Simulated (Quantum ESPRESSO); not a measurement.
Quantum ESPRESSO run on CdS (P6_3mc, 12 atoms in the cell): self-consistent single point

Computed with PBE, GBRV 1.5 ultrasoft (PBE) pseudopotentials (plane waves; Quantum ESPRESSO).

Input:

```fortran
&CONTROL
   calculation = 'scf'
   prefix = 'pwscf'
   outdir = './out'
   pseudo_dir = './'
   tprnfor = .true.
   tstress = .true.
/
&SYSTEM
   ibrav = 0
   nat = 12
   ntyp = 2
   ecutwfc = 40
   ecutrho = 200
   occupations = 'smearing'
   smearing = 'gaussian'
   degauss = 0.0147
/
&ELECTRONS
   conv_thr = 1e-10
   mixing_beta = 0.7
/
ATOMIC_SPECIES
Cd   112.4140  cd_pbe_v1.uspp.F.UPF
S     32.0600  s_pbe_v1.4.uspp.F.UPF
CELL_PARAMETERS {angstrom}
   4.1085994377     0.0000000000     0.0000000000
  -2.0542997188     3.5581514870     0.0000000000
   0.0000000000     0.0000000000    20.1607250000
ATOMIC_POSITIONS {crystal}
Cd    0.0000000000    0.0000000000    0.0000000000
Cd    0.0000000000    0.0000000000    0.5000000000
Cd    0.6666666667    0.3333333333    0.8332500000
Cd    0.3333333333    0.6666666667    0.3332500000
Cd    0.6666666667    0.3333333333    0.1665000000
Cd    0.3333333333    0.6666666667    0.6665000000
S     0.0000000000    0.0000000000    0.8746000000
S     0.0000000000    0.0000000000    0.3746000000
S     0.6666666667    0.3333333333    0.7078500000
S     0.3333333333    0.6666666667    0.2078500000
S     0.6666666667    0.3333333333    0.0415000000
S     0.3333333333    0.6666666667    0.5415000000
K_POINTS {automatic}
4 4 1  0 0 0
```

Log, with long lists cut:

```
     Message from routine setup:
     using ibrav=0 with symmetry is DISCOURAGED, use correct ibrav instead
     G-vector sticks info
     --------------------
     sticks:   dense  smooth     PW     G-vecs:    dense   smooth      PW
     Sum         847     673    199                95217    68037   10601

     bravais-lattice index     =            0
     lattice parameter (alat)  =       7.7641  a.u.
     unit-cell volume          =    1988.9368 (a.u.)^3
     number of atoms/cell      =           12
     number of atomic types    =            2
     number of electrons       =       108.00
     number of Kohn-Sham states=           65
     kinetic-energy cutoff     =      40.0000  Ry
     charge density cutoff     =     200.0000  Ry
     scf convergence threshold =      1.0E-10
     mixing beta               =       0.7000
     number of iterations used =            8  plain     mixing
     Exchange-correlation=  SLA  PW   PBX  PBC
                           (   1   4   3   4   0   0   0)

     crystal axes: (cart. coord. in units of alat)
               a(1) = (   1.000000   0.000000   0.000000 )
               a(2) = (  -0.500000   0.866025   0.000000 )
               a(3) = (   0.000000   0.000000   4.906958 )

     reciprocal axes: (cart. coord. in units 2 pi/alat)
               b(1) = (  1.000000  0.577350 -0.000000 )
               b(2) = (  0.000000  1.154701  0.000000 )
               b(3) = (  0.000000 -0.000000  0.203792 )

     ./cd_pbe_v1.uspp.F.UPF
     Pseudo is Ultrasoft + core correction, Zval = 12.0
     Using radial grid of  889 points,  6 beta functions with:
     Q(r) pseudized with  6 coefficients,  rinner =    1.000   1.000   1.000
                                                       1.000   1.000

     ./s_pbe_v1.4.uspp.F.UPF
     Pseudo is Ultrasoft + core correction, Zval =  6.0
     Using radial grid of  907 points,  6 beta functions with:
   [... lines left out ...]
         7        S      tau(   7) = (   0.0000000   0.0000000   4.2916255  )
         8        S      tau(   8) = (   0.0000000   0.0000000   1.8381465  )
         9        S      tau(   9) = (   0.5000000   0.2886751   3.4733902  )
        10        S      tau(  10) = (  -0.0000000   0.5773503   1.0199112  )
        11        S      tau(  11) = (   0.5000000   0.2886751   0.2036388  )
        12        S      tau(  12) = (  -0.0000000   0.5773503   2.6571178  )

     number of k points=     4  Gaussian smearing, width (Ry)=  0.0147
                       cart. coord. in units 2pi/alat
        k(    1) = (   0.0000000   0.0000000   0.0000000), wk =   0.1250000
        k(    2) = (   0.0000000   0.2886751   0.0000000), wk =   0.7500000
        k(    3) = (   0.0000000  -0.5773503   0.0000000), wk =   0.3750000
        k(    4) = (   0.2500000   0.4330127   0.0000000), wk =   0.7500000

     Dense  grid:    95217 G-vectors     FFT dimensions: (  36,  36, 180)

     Smooth grid:    68037 G-vectors     FFT dimensions: (  32,  32, 160)

     Initial potential from superposition of free atoms

     starting charge     104.9995, renormalised to     108.0000

     negative rho (up, down):  1.325E-01 0.000E+00
     Self-consistent Calculation

     iteration #  1     ecut=    40.00 Ry     beta= 0.70
     Davidson diagonalization with overlap
     ethr =  1.00E-02,  avg # of iterations =  3.0

     Threshold (ethr) on eigenvalues was too large:
     Diagonalizing with lowered threshold

     Davidson diagonalization with overlap
     ethr =  6.00E-04,  avg # of iterations =  2.0

     negative rho (up, down):  1.276E-01 0.000E+00

     total energy              =    -833.17784176 Ry
     estimated scf accuracy    <       0.66814052 Ry

     iteration #  2     ecut=    40.00 Ry     beta= 0.70
     Davidson diagonalization with overlap
     ethr =  6.19E-04,  avg # of iterations =  2.0

     negative rho (up, down):  1.312E-01 0.000E+00

     total energy              =    -833.40806427 Ry
     estimated scf accuracy    <       0.35801225 Ry

     iteration #  3     ecut=    40.00 Ry     beta= 0.70
     Davidson diagonalization with overlap
     ethr =  3.31E-04,  avg # of iterations =  2.0

     negative rho (up, down):  1.323E-01 0.000E+00

     total energy              =    -833.47386029 Ry
     estimated scf accuracy    <       0.00360056 Ry

   [... 7 blocks of this kind left out ...]

     iteration # 11     ecut=    40.00 Ry     beta= 0.70
     Davidson diagonalization with overlap
     ethr =  3.64E-12,  avg # of iterations =  5.8

     negative rho (up, down):  1.325E-01 0.000E+00

     total energy              =    -833.47633853 Ry
     estimated scf accuracy    <          1.1E-09 Ry

     iteration # 12     ecut=    40.00 Ry     beta= 0.70
     Davidson diagonalization with overlap
     ethr =  9.95E-13,  avg # of iterations =  2.5

     negative rho (up, down):  1.325E-01 0.000E+00
     End of self-consistent calculation

          k = 0.0000 0.0000 0.0000 (  8471 PWs)   bands (ev):

    -6.6873  -6.5851  -6.5674  -6.3603  -6.3471  -6.2437  -1.9887  -1.9887
    -1.9857  -1.9677  -1.9677  -1.9460  -1.9460  -1.9096  -1.9096  -1.8976
    -1.8922  -1.8922  -1.8821  -1.8776  -1.8776  -1.5171  -1.5160  -1.5160
    -1.5149  -1.5127  -1.5127  -1.4922  -1.4922  -1.4855  -1.4855  -1.4628
    -1.4628  -1.4515  -1.4515  -1.1067   1.2862   2.3094   2.3197   4.2173
     4.2470   5.0008   5.0008   5.1733   5.1733   5.1889   5.1889   5.5621
     5.5621   5.5697   5.5697   5.7488   5.7747   5.7747   6.9250   8.0667
     8.1599   8.6504   8.7011   8.7807  11.8556  11.9325  12.2425  12.2859
    12.4311

          k = 0.0000 0.2887 0.0000 (  8482 PWs)   bands (ev):

    -6.4837  -6.4091  -6.3915  -6.2441  -6.2307  -6.1591  -1.9211  -1.9145
    -1.8826  -1.8795  -1.8785  -1.8618  -1.8366  -1.8239  -1.8177  -1.8019
    -1.7980  -1.7843  -1.7584  -1.7446  -1.7263  -1.6055  -1.5851  -1.5342
    -1.5188  -1.5179  -1.5018  -1.4934  -1.4904  -1.4743  -1.4632  -1.4479
    -1.4324  -1.2726  -1.2566  -0.9669   1.6518   2.2606   2.2771   3.0826
     3.1367   3.4193   3.6800   3.8912   3.9493   4.3722   4.5968   4.6121
     4.7466   4.8762   5.0989   5.1075   5.3428   5.3763   8.6058   9.0838
     9.2547   9.8356   9.9198  10.1054  10.7335  10.8775  11.3745  11.5422
    11.8689

   [... 2 blocks of this kind left out ...]

     the Fermi energy is     6.3646 ev

!    total energy              =    -833.47633853 Ry
     estimated scf accuracy    <          4.3E-11 Ry
     smearing contrib. (-TS)   =      -0.00000041 Ry
     internal energy E=F+TS    =    -833.47633812 Ry

     The total energy is F=E-TS. E is the sum of the following terms:
     one-electron contribution =    -227.92221336 Ry
     hartree contribution      =     195.37564688 Ry
     xc contribution           =    -287.35100724 Ry
     ewald contribution        =    -513.57876441 Ry

     convergence has been achieved in  12 iterations

     negative rho (up, down):  1.325E-01 0.000E+00

     Forces acting on atoms (cartesian axes, Ry/au):

     atom    1 type  1   force =     0.00000000   -0.00000000   -0.00255662
     atom    2 type  1   force =     0.00000000    0.00000000   -0.00255662
     atom    3 type  1   force =    -0.00000000    0.00000000   -0.00230985
     atom    4 type  1   force =     0.00000000   -0.00000000   -0.00230985
     atom    5 type  1   force =    -0.00000000    0.00000000   -0.00078281
     atom    6 type  1   force =     0.00000000    0.00000000   -0.00078281
     atom    7 type  2   force =     0.00000000    0.00000000    0.00229907
     atom    8 type  2   force =     0.00000000   -0.00000000    0.00229907
     atom    9 type  2   force =     0.00000000    0.00000000    0.00285565
     atom   10 type  2   force =     0.00000000    0.00000000    0.00285565
     atom   11 type  2   force =    -0.00000000   -0.00000000    0.00049457
     atom   12 type  2   force =     0.00000000    0.00000000    0.00049457

     Total force =     0.007235     Total SCF correction =     0.000020

     negative rho (up, down):  1.325E-01 0.000E+00
          total   stress  (Ry/bohr**3)                   (kbar)     P=       37.45
   0.00026874  -0.00000000   0.00000000           39.53       -0.00        0.00
  -0.00000000   0.00026874   0.00000000           -0.00       39.53        0.00
  -0.00000000  -0.00000000   0.00022620           -0.00       -0.00       33.27

   JOB DONE.
```

The run converged in 12 iterations.

The starting cell was generated: these elements placed on a structure prototype, without a prior relaxation; it need not be a known phase or ordering of this composition. Its lattice was rescaled by a random factor within 2.5 % of one. With a pressure of about 4 GPa the cell is away from its equilibrium volume at this level.

Cost on one core of a shared machine: roughly 80 s.
